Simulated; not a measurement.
Base system: an 18-atom supercell of CaF₂ in the fluorite structure (space group Fm-3m, No. 225) at its relaxed geometry.

```xyz
18
Lattice="2.7196 5.4391 2.7196 2.7196 -5.4391 2.7196 5.4391 2.7196 -2.7196" Properties=species:S:1:pos:R:3 pbc="T T T"
Ca     5.4391     0.0000     0.0000
Ca     0.0000     0.0000     0.0000
Ca     2.7196     2.7196     0.0000
Ca     5.4391     5.4391     0.0000
Ca     2.7196     0.0000     2.7196
Ca     5.4391     2.7196     2.7196
F      6.7989     1.3598     1.3598
F      1.3598     1.3598     1.3598
F      4.0794     4.0794     1.3598
F      4.0794     1.3598    -1.3598
F      4.0794     1.3598     4.0794
F      4.0794    -1.3598     1.3598
F      6.7989    -1.3598     1.3598
F      1.3598    -1.3598     1.3598
F      4.0794     1.3598     1.3598
F      6.7989     4.0794     1.3598
F      4.0794    -1.3598     4.0794
F      6.7989     1.3598     4.0794
```

All numbers come from DFT with r2SCAN, PAW potentials and a 500 eV plane-wave cutoff, no spin-orbit coupling.

One neutral defect a cell, atoms relaxed at fixed cell.

One change was made to it. Results:

```json
[
 {"quantity": "total moment of the cell", "base": "–", "after": "0.0 μB"},
 {"quantity": "largest displacement of a host atom from its site in the perfect cell", "base": "–", "after": "0.08 Å"},
 {"quantity": "gap of the supercell", "base": "8.03 eV", "after": "8.10 eV"},
 {"quantity": "pressure", "base": "0.0 GPa", "after": "3.1 GPa"}
]
```

Task: Name the change that was made.
A) Ca interstitial (started 2.36 Å from the nearest host atom)
B) Sr on a Ca site
C) F interstitial (started 1.90 Å from the nearest host atom)

Result: B, Sr on a Ca site. For comparison, the gap of the supercell in the other runs: F interstitial (started 1.90 Å from the nearest host atom) gives 0.98 eV; Ca interstitial (started 2.36 Å from the nearest host atom) gives 0.25 eV.

The cell is small, so the values are those of an ordered compound at a high defect concentration; dilute-limit values will differ. The F interstitial started at a site without symmetry, with the host atoms on their perfect sites; the others started slightly shaken. Seeded moments were not kept for Sr on a Ca site and Ca interstitial (started 2.36 Å from the nearest host atom).
